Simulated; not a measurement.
**Thermal expansion of GaSb in the zinc blende structure**

Method: quasi-harmonic lattice dynamics, PBEsol density-functional theory (plane waves, PAW); phonon mesh 5×5×5, k mesh 10×10×10. Dynamical quadrupoles are not included, which affects long acoustic waves in this non-centrosymmetric crystal. The pressure is 5 GPa. The structure is held there; whether it is the stable one at that pressure was not tested.

```
T (K)  α_L (10⁻⁶/K)  C_P (J/mol/K)  bulk modulus B_T (GPa)      γ
-----  ------------  -------------  ----------------------  -----
50             -1.8           17.9                    73.7  -0.71
100             0.2           32.7                    73.4   0.05
150             1.6           40.4                    72.9   0.27
200             2.3           44.1                    72.4   0.36
250             2.7           46.0                    71.9   0.40
300             2.9           47.2                    71.4   0.42
350             3.1           47.9                    70.8   0.44
400             3.2           48.4                    70.3   0.45
450             3.3           48.7                    69.8   0.45
500             3.4           49.0                    69.3   0.46
550             3.5           49.2                    68.8   0.47
600             3.6           49.3                    68.3   0.47
650             3.6           49.5                    67.8   0.48
700             3.7           49.6                    67.3   0.48
750             3.7           49.7                    66.8   0.49
```

The conventional lattice constants at 300 K is a = 5.957 Å. The entropy at 300 K is 75.7 J/(mol K), the adiabatic bulk modulus at 300 K is 71.4 GPa and the bulk modulus without vibrations comes out as 74.6 GPa. The zero-point volume expansion is 0.25 %.

Whether this phase is the stable one at each condition was not tested.

The program is a code for electronic structure.
